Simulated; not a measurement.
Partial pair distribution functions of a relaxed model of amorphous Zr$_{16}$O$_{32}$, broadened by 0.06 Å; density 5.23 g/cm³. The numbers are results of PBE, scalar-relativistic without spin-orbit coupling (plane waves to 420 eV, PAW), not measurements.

A CHGNet melt-quench gave the starting glass, which DFT then relaxed. O atoms were pushed apart under 1.9 Å during the dynamics, to hinder bonds among them. The hot cell started wider than the set density and was brought back towards it in steps. It is the lowest in DFT energy of 2 quenches. It is a model cell: composition and starting density were chosen by hand, and all elements were melted together. No dispersion term was used. Its density started from a set value of 4.99 and ended at 5.23 g/cm³. The quench (nominally 480 K/ps over its main leg) was far faster than any real one, so the model tends to hold more defects than a real film. One small periodic cell is one sample of the glass; other quenches scatter about these values. Volume and shape were free in the relaxation.

| r (Å) | g Zr-O | g Zr-Zr | g O-O |
|---|---|---|---|
| 1.80 | 0.01 | 0.00 | 0.00 |
| 1.90 | 0.47 | 0.00 | 0.00 |
| 2.00 | 4.29 | 0.00 | 0.00 |
| 2.10 | 7.72 | 0.00 | 0.00 |
| 2.20 | 4.95 | 0.00 | 0.00 |
| 2.30 | 2.35 | 0.00 | 0.01 |
| 2.40 | 1.16 | 0.00 | 0.27 |
| 2.50 | 0.52 | 0.00 | 1.48 |
| 2.60 | 0.28 | 0.00 | 2.38 |
| 2.70 | 0.12 | 0.00 | 3.09 |
| 2.80 | 0.10 | 0.00 | 2.30 |
| 2.90 | 0.11 | 0.00 | 1.94 |
| 3.00 | 0.25 | 0.19 | 1.39 |
| 3.10 | 0.28 | 0.75 | 1.29 |
| 3.20 | 0.25 | 1.96 | 1.13 |
| 3.30 | 0.21 | 4.09 | 0.94 |
| 3.40 | 0.28 | 3.05 | 0.79 |
| 3.50 | 0.51 | 2.39 | 0.82 |
| 3.60 | 0.74 | 1.28 | 0.84 |
| 3.70 | 0.58 | 1.06 | 0.72 |
| 3.80 | 0.63 | 1.72 | 0.85 |
| 3.90 | 0.82 | 2.10 | 0.94 |
| 4.00 | 1.04 | 1.71 | 1.02 |
| 4.10 | 1.02 | 0.87 | 1.27 |

Within 2.70 Å each Zr has 6.50 O neighbours on average.
